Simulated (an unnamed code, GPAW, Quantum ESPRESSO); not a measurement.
**Code comparison for YNi (Pnma, 8 atoms in the cell)**

Self-consistent single point.

```xyz
8
Lattice="7.2855 0.0000 0.0000 0.0000 4.1706 0.0000 0.0000 0.0000 5.5394" Properties=species:S:1:pos:R:3 pbc="T T T"
Y      2.3290     1.0426     2.0372
Y      4.9566     3.1279     3.5023
Y      1.3138     3.1279     4.8069
Y      5.9717     1.0426     0.7325
Ni     3.3840     1.0426     4.8772
Ni     3.9016     3.1279     0.6622
Ni     0.2588     3.1279     2.1075
Ni     7.0268     1.0426     3.4320
```

All programs got the same cell, k-point mesh and kind of occupations (in the unnamed code's words: kpoints.mp_grid.grid = 3 4 3; scf.occupations.method = gaussian; scf.occupations.width = 0.1 eV); potentials, basis and cutoffs are each program's usual ones.

```csv
code,model,pressure (GPa),largest force (eV/Å),cutoff
unnamed code,"PBEsol, PAW files made with PBE",-6.42,0.134,420 eV
Quantum ESPRESSO,"PBEsol, PSlibrary PAW (PBE) pseudopotentials",-6.80,0.138,50 Ry
GPAW,"PBEsol, GPAW PAW datasets PBEsol (made by gpaw-setup)",-6.43,0.126,850 eV
```

Size of the force on each atom (eV/Å):

| code | Y1 | Y2 | Y3 | Y4 | Ni5 | Ni6 | Ni7 | Ni8 |
|---|---|---|---|---|---|---|---|---|
| unnamed code | 0.058 | 0.058 | 0.058 | 0.058 | 0.134 | 0.134 | 0.134 | 0.134 |
| Quantum ESPRESSO | 0.053 | 0.053 | 0.053 | 0.053 | 0.138 | 0.138 | 0.138 | 0.138 |
| GPAW | 0.056 | 0.056 | 0.056 | 0.056 | 0.126 | 0.126 | 0.126 | 0.126 |

The spread over the programs that give each value: pressure within 0.38 GPa; largest force within 0.012 eV/Å.

The starting cell comes from a database of computed structures (which also holds hypothetical and non-ambient phases and stackings), without a prior relaxation at this level. Its lattice was rescaled by a random factor within 2.5 % of one. On the unnamed code's run: Spin polarisation is off. In the base run, with a pressure of about -6 GPa the cell is away from its equilibrium volume at this level. Without a gap this mesh is coarse (it stands for a supercell whose shortest vector is 17 Å).

Task: Why do the programs differ, and what cannot be compared?

Result: Differences of this kind can come from the potentials, where these differ, and from what each basis and cutoff leave unconverged. The valence holds different numbers of electrons (unnamed code 116, Quantum ESPRESSO 84, GPAW 108). The zero of total energies and Fermi levels follows the potentials and each program's conventions, so they are not compared here. The unnamed code's pressure is given at a fixed set of plane waves, as the other plane-wave codes print theirs.

Left out of this page: ABINIT (stopped by limits of time or memory); CP2K (unsound by tests on forces, stress, charge or solver warnings); Elk and FLEUR (not drawn, or without a comparable value).

Keys are those of the unnamed code.
